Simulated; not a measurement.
# Carrier properties of SiC (F-43m)

Here is the system:

```xyz
2
Lattice="0.0000 2.1784 2.1784 2.1784 0.0000 2.1784 2.1784 2.1784 0.0000" Properties=species:S:1:pos:R:3 pbc="T T T"
Si     0.0000     0.0000     0.0000
C      1.0892     1.0892     1.0892
```

All values below come from r2SCAN with spin-orbit coupling, rigid bands (plane waves, PAW). Geometry: cell and atoms relaxed with PBEsol.

- band gap: 1.71 eV
- electron conductivity mass (300 K, dilute): 0.30 mₑ
- hole conductivity mass (300 K, dilute): 0.68 mₑ
- effective density of states N_c (300 K): 1.4e19 cm⁻³
- effective density of states N_v (300 K): 1.3e20 cm⁻³
- density-of-states mass, electrons: 0.69 mₑ
- density-of-states mass, holes: 3.0 mₑ
- Seebeck coefficient, n-type 1e19 cm⁻³, 300 K: -248 μV/K
- best n-type power factor at 300 K for τ = 10 fs (best axis; densities from 1e16 to 1e21 cm⁻³ tried, whether or not they can be reached): 7.6 μW/(cm·K²) at 3e19 cm⁻³
- Seebeck coefficient, p-type 1e19 cm⁻³, 300 K: 439 μV/K
- best p-type power factor at 300 K for τ = 10 fs (best axis; densities from 1e16 to 1e21 cm⁻³ tried, whether or not they can be reached): 30 μW/(cm·K²) at 3e20 cm⁻³

Rigid bands; masses and Seebeck coefficients take one relaxation time τ for all states and one kind of carrier; polarons and phonon drag are left out. Geometry: cell and atoms relaxed with PBEsol.
